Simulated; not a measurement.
Ni-slab (√7×√7) on MoS2 (2×2), started at parallel, shifted by (2/3,1/3) (MoS2 trigonal-prismatic (1H); layers strained to one cell; started ferromagnetic); the local minimum reached from a spacing of 2.9 Å, and another start can end elsewhere

Method: PBE+D3(BJ) (plane waves to 420 eV, PAW). Scalar-relativistic, without spin–orbit coupling. Its k-point mesh 6×6×1, Fermi–Dirac width 0.05 eV. A dipole correction is on.

The height difference between the topmost S atom and the lowest Ni atoms (both facing planes are buckled) comes out as 1.97 Å and the step of the vacuum level across the stack (top less bottom) is +0.29 eV. The in-plane strain of Ni-slab against the same thin slab relaxed alone is -2.1 % and the interaction energy of the frozen layers is -115.4 meV/Å². The interaction energy without the D3 term at this geometry comes out as -33.8 meV/Å² and the work functions of the lower and upper faces is 4.90 and 5.19 eV. The estimate of the barrier from a rigid shift of the sheet's edges comes out as withheld, since binding this strong or this close can mix the sheet's bands with the metal's, the work function of the free Ni-slab face is 5.21 eV and the electron barrier by the Schottky–Mott rule, from the layers frozen as in the stack is 1.12 eV.

```yaml
crystal:
  lattice:
    - [6.30796, 0.00000, 0.00000]
    - [-3.15398, 5.46286, 0.00000]
    - [0.00000, 0.00000, 30.04800]
  atoms:
    - { symbol: S, position: [0.33367, 0.16636, 0.31629] }
    - { symbol: S, position: [0.33333, 0.66667, 0.31617] }
    - { symbol: S, position: [0.83364, 0.16732, 0.31629] }
    - { symbol: S, position: [0.83268, 0.66633, 0.31629] }
    - { symbol: Mo, position: [0.16753, 0.33462, 0.36813] }
    - { symbol: Mo, position: [0.16709, 0.83247, 0.36813] }
    - { symbol: Mo, position: [0.66667, 0.33333, 0.36856] }
    - { symbol: Mo, position: [0.66538, 0.83291, 0.36813] }
    - { symbol: S, position: [0.33033, 0.16357, 0.42067] }
    - { symbol: S, position: [0.33333, 0.66667, 0.42405] }
    - { symbol: S, position: [0.83643, 0.16677, 0.42067] }
    - { symbol: S, position: [0.83323, 0.66967, 0.42067] }
    - { symbol: Ni, position: [0.24204, 0.05529, 0.48970], spin: 0.7 }
    - { symbol: Ni, position: [0.38036, 0.47852, 0.49039], spin: 0.7 }
    - { symbol: Ni, position: [0.52148, 0.90184, 0.49039], spin: 0.7 }
    - { symbol: Ni, position: [0.66667, 0.33333, 0.49329], spin: 0.7 }
    - { symbol: Ni, position: [0.81324, 0.75796, 0.48970], spin: 0.7 }
    - { symbol: Ni, position: [0.94471, 0.18676, 0.48970], spin: 0.7 }
    - { symbol: Ni, position: [0.09816, 0.61964, 0.49039], spin: 0.7 }
    - { symbol: Ni, position: [0.42849, 0.28754, 0.55933], spin: 0.7 }
    - { symbol: Ni, position: [0.57255, 0.71412, 0.55864], spin: 0.7 }
    - { symbol: Ni, position: [0.71246, 0.14095, 0.55933], spin: 0.7 }
    - { symbol: Ni, position: [0.85905, 0.57151, 0.55933], spin: 0.7 }
    - { symbol: Ni, position: [0.00000, 0.00000, 0.55771], spin: 0.7 }
    - { symbol: Ni, position: [0.14158, 0.42745, 0.55864], spin: 0.7 }
    - { symbol: Ni, position: [0.28588, 0.85842, 0.55864], spin: 0.7 }
    - { symbol: Ni, position: [0.47619, 0.09524, 0.62716], spin: 0.7 }
    - { symbol: Ni, position: [0.61905, 0.52381, 0.62716], spin: 0.7 }
    - { symbol: Ni, position: [0.76190, 0.95238, 0.62670], spin: 0.7 }
    - { symbol: Ni, position: [0.90476, 0.38095, 0.62716], spin: 0.7 }
    - { symbol: Ni, position: [0.04762, 0.80952, 0.62670], spin: 0.7 }
    - { symbol: Ni, position: [0.19048, 0.23810, 0.62670], spin: 0.7 }
    - { symbol: Ni, position: [0.33333, 0.66667, 0.62664], spin: 0.7 }
    - { symbol: Ni, position: [0.23810, 0.04762, 0.69487], spin: 0.7 }
    - { symbol: Ni, position: [0.38095, 0.47619, 0.69488], spin: 0.7 }
    - { symbol: Ni, position: [0.52381, 0.90476, 0.69488], spin: 0.7 }
    - { symbol: Ni, position: [0.66667, 0.33333, 0.69517], spin: 0.7 }
    - { symbol: Ni, position: [0.80952, 0.76190, 0.69487], spin: 0.7 }
    - { symbol: Ni, position: [0.95238, 0.19048, 0.69487], spin: 0.7 }
    - { symbol: Ni, position: [0.09524, 0.61905, 0.69488], spin: 0.7 }
```
